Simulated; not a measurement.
Terminations of the (111)A surface of zinc-blende GaAs (Ga plane on top), measured from the surface '2x2 with 3 H on 4 top atoms'. Atoms come from or go to: As: rhombohedral As, Br: ½ Br2(g), C: graphite, F: ½ F2(g), Ga: alpha gallium, H: ½ H2(g). ΔE is the energy of forming the row's surface from that one (negative: more stable at these reservoirs); the vacuum level's shift is aligned on the shared bottom. Elemental Ga and elemental As can't both be in equilibrium with GaAs, so rows that exchange Ga stand for Ga-rich conditions, rows that exchange As for As-rich ones, and the two kinds aren't to be ranked against each other directly. No zero-point or thermal terms. These are constructed structures in small cells; real faces may alloy, dewet or reconstruct in larger ones, and not all known structures of the face are among them. Slabs of about 14 Å, Fermi-Dirac smearing of 0.025 eV. Bottom of the slabs: H caps. Relaxed from the named starts with such symmetry as they have, on meshes of like density; energies extrapolated to zero smearing; spin only where a row says so; no spin-orbit coupling, no U. Brackets mark spin-polarised runs, whose order is one that fits the cell. Where a second, spin-polarised start was run, the lower counts. A dash marks a value that is undefined for that row (no clear gap, or no work function of a gapped slab) or was not read reliably on its mesh.

Calculation: PBE (plane waves to 420 eV, PAW).

```
surface                                                                                                 atoms added per 1x1  ΔE per 1x1 (eV)  slab gap (eV)  shift of the vacuum level (eV)  work function (eV)
------------------------------------------------------------------------------------------------------  -------------------  ---------------  -------------  ------------------------------  ------------------
2x2 As adatom at T4 (1 As–As bonds broke)                                                                 +0.25 As, -0.75 H             0.31           0.28                           -0.23                   –
relaxed from the ideal Ga-terminated 1x1 (like top atoms buckled by 1.6 Å) [spin start, no net moment]              -0.75 H             0.36              –                           -1.17                3.12
Br on every top atom [spin start, no net moment]                                                             +1 Br, -0.75 H            -1.33              –                            1.28                6.56
2x2 As adatom at T1 [spin, 2.0 μB a cell]                                                                 +0.25 As, -0.75 H             0.61           0.62                           -0.20                   –
2x2 Ga adatom at T4                                                                                       +0.25 Ga, -0.75 H       (withheld)              –                           -0.57                   –
H on every top atom [spin start, no net moment]                                                                     +0.25 H             0.11              –                            0.61                5.97
2x2 cell from a buckled start [spin, 0.6 μB a cell]                                                                 -0.75 H             0.38              –                           -0.93                   –
F on every top atom [spin start, no net moment]                                                               +1 F, -0.75 H            -3.06              –                            3.48                8.79
2x2 As adatom at H3                                                                                       +0.25 As, -0.75 H             0.28           0.26                           -0.12                   –
2x2 Ga vacancy                                                                                            -0.25 Ga, -0.75 H       (withheld)           0.57                           -0.82                   –
2x2 Ga adatom at H3                                                                                       +0.25 Ga, -0.75 H             0.38              –                           -0.82                   –
CH3 on every top atom [spin start, no net moment]                                                             +1 C, +2.25 H            -0.73              –                           -0.24                5.11
```

Problem. What belongs in the gaps?

Solution. 
- 2x2 Ga adatom at T4, ΔE per 1x1 (eV): 0.37
- 2x2 Ga vacancy, ΔE per 1x1 (eV): 0.20
